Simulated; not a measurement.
An input for (MgSe)6/(KF)6 rock salt (001) superlattice on MgSe:

Input:
```yaml
crystal:
  lattice:
    - [3.894534641, 0.0, 0.0]
    - [0.0, 3.894534641, 0.0]
    - [0.0, 0.0, 33.012896332]
  atoms:
    - { symbol: Mg, position: [0.0, 0.0, 0.002107339] }
    - { symbol: Se, position: [0.5, 0.5, 0.004354225] }
    - { symbol: Mg, position: [0.5, 0.5, 0.086532229] }
    - { symbol: Se, position: [0.0, 0.0, 0.085944207] }
    - { symbol: Mg, position: [0.0, 0.0, 0.169386974] }
    - { symbol: Se, position: [0.5, 0.5, 0.169704791] }
    - { symbol: Mg, position: [0.5, 0.5, 0.253146076] }
    - { symbol: Se, position: [0.0, 0.0, 0.252828259] }
    - { symbol: Mg, position: [0.0, 0.0, 0.336000821] }
    - { symbol: Se, position: [0.5, 0.5, 0.336588843] }
    - { symbol: Mg, position: [0.5, 0.5, 0.420425711] }
    - { symbol: Se, position: [0.0, 0.0, 0.418178825] }
    - { symbol: K, position: [0.0, 0.0, 0.509707064] }
    - { symbol: F, position: [0.5, 0.5, 0.502547732] }
    - { symbol: K, position: [0.5, 0.5, 0.588410727] }
    - { symbol: F, position: [0.0, 0.0, 0.590229452] }
    - { symbol: K, position: [0.0, 0.0, 0.670782507] }
    - { symbol: F, position: [0.5, 0.5, 0.670134989] }
    - { symbol: K, position: [0.5, 0.5, 0.751750543] }
    - { symbol: F, position: [0.0, 0.0, 0.752398061] }
    - { symbol: K, position: [0.0, 0.0, 0.834122323] }
    - { symbol: F, position: [0.5, 0.5, 0.832303598] }
    - { symbol: K, position: [0.5, 0.5, 0.912825986] }
    - { symbol: F, position: [0.0, 0.0, 0.919985318] }
basis:
  ecutwfc: 420
  ecutrho_ratio: 4
  xc_grid: 2
kpoints:
  mp_grid: { grid: [6, 6, 1] }
hamiltonian:
  xc: pbe
  dispersion: none
  pseudopotentials: { kind: paw }
scf:
  n_extra_bands: 38
  occupations: { method: fermi_dirac, width: 0.01 }
output:
  eigenstates:
    kpoints:
      - [0, 0, 0]
      - [0, 0, 0.5]
      - [0.5, 0.5, 0]
      - [0.5, 0, 0]
      - [0, 0.5, 0]
    e_range: [-5, 6]
    localisation: true
  eigenvalues: true
magnetization:
  noncollinear: true
  spin_orbit: true
```

These are PBE with spin-orbit coupling (plane waves to 420 eV, PAW) values and carry that method's errors.  Its k-point mesh 6×6×1, Fermi–Dirac width 0.01 eV.

**Question.** Write the closing report of this run, without the band table and long remarks, to eight decimals at most.

**Answer.** 
```
SCF converged after 13 iterations
Magnetization: |M| = 0.0000 μB,  M = (+0.0000, +0.0000, +0.0000) μB
Absolute magnetization: 0.0000 μB (∫|m|)
  site 0: m = (+0.0000, +0.0000, +0.0000) μB, |m| = 0.0000 μB  (R = 1.12 Å)
  site 1: m = (+0.0000, +0.0000, +0.0000) μB, |m| = 0.0000 μB  (R = 1.12 Å)
  site 2: m = (+0.0000, +0.0000, +0.0000) μB, |m| = 0.0000 μB  (R = 1.12 Å)
  site 3: m = (+0.0000, +0.0000, +0.0000) μB, |m| = 0.0000 μB  (R = 1.14 Å)
  site 4: m = (+0.0000, +0.0000, +0.0000) μB, |m| = 0.0000 μB  (R = 1.14 Å)
  site 5: m = (+0.0000, +0.0000, +0.0000) μB, |m| = 0.0000 μB  (R = 1.13 Å)
  site 6: m = (+0.0000, +0.0000, +0.0000) μB, |m| = 0.0000 μB  (R = 1.14 Å)
  site 7: m = (+0.0000, +0.0000, +0.0000) μB, |m| = 0.0000 μB  (R = 1.13 Å)
  site 8: m = (+0.0000, +0.0000, +0.0000) μB, |m| = 0.0000 μB  (R = 1.12 Å)
  site 9: m = (+0.0000, +0.0000, +0.0000) μB, |m| = 0.0000 μB  (R = 1.14 Å)
  site 10: m = (+0.0000, +0.0000, +0.0000) μB, |m| = 0.0000 μB  (R = 1.12 Å)
  site 11: m = (+0.0000, +0.0000, +0.0000) μB, |m| = 0.0000 μB  (R = 1.12 Å)
  site 12: m = (+0.0000, +0.0000, +0.0000) μB, |m| = 0.0000 μB  (R = 1.10 Å)
  site 13: m = (+0.0000, +0.0000, +0.0000) μB, |m| = 0.0000 μB  (R = 1.12 Å)
  site 14: m = (+0.0000, +0.0000, +0.0000) μB, |m| = 0.0000 μB  (R = 1.11 Å)
  site 15: m = (+0.0000, +0.0000, +0.0000) μB, |m| = 0.0000 μB  (R = 1.10 Å)
  site 16: m = (+0.0000, +0.0000, +0.0000) μB, |m| = 0.0000 μB  (R = 1.10 Å)
  site 17: m = (+0.0000, +0.0000, +0.0000) μB, |m| = 0.0000 μB  (R = 1.11 Å)
  site 18: m = (+0.0000, +0.0000, +0.0000) μB, |m| = 0.0000 μB  (R = 1.10 Å)
  site 19: m = (+0.0000, +0.0000, +0.0000) μB, |m| = 0.0000 μB  (R = 1.11 Å)
  site 20: m = (+0.0000, +0.0000, +0.0000) μB, |m| = 0.0000 μB  (R = 1.11 Å)
  site 21: m = (+0.0000, +0.0000, +0.0000) μB, |m| = 0.0000 μB  (R = 1.10 Å)
  site 22: m = (+0.0000, +0.0000, +0.0000) μB, |m| = 0.0000 μB  (R = 1.10 Å)
  site 23: m = (+0.0000, +0.0000, +0.0000) μB, |m| = 0.0000 μB  (R = 1.12 Å)
Free energy (F): -58465.725357 eV
Harris-Foulkes:  -58465.725357 eV  (|F-HF|=2.13e-8)
Internal energy: -58465.725357 eV  (E = F + TS)
E sigma→0 (E₀):  -58465.725357 eV
Fermi energy:    6.884172 eV
--- Per-component energies (eV) ---
  E_band       = -5167.154929
  E_kinetic    = 3945.512925
  E_local      = -58975.825616  (includes V_loc(G=0)·N_el)
  E_nonlocal   = -2491.878728
  E_hartree    = 27106.716115
  E_xc         = -2103.360466
  E_vxc        = -2435.235946  (∫ρ·V_xc dr)
  E_paw        = -19117.259144  (= ΣΔE_a)
  E_vpaw       = 576.800709  (= ΣTr[D̂ρ^β])
  E_aug_tail   = 0.008450  (compensation charges beyond the density's cutoff)
  E_ewald      = -6829.638894
  E_smearing   = 0.000000  (= −TS)
  E_closure    = 0.000000  (closes the sum)
  Σ components = -58465.725357   (vs F -58465.725357, Δ=0.00e0)
```

Cost: very roughly 12 core-minutes.
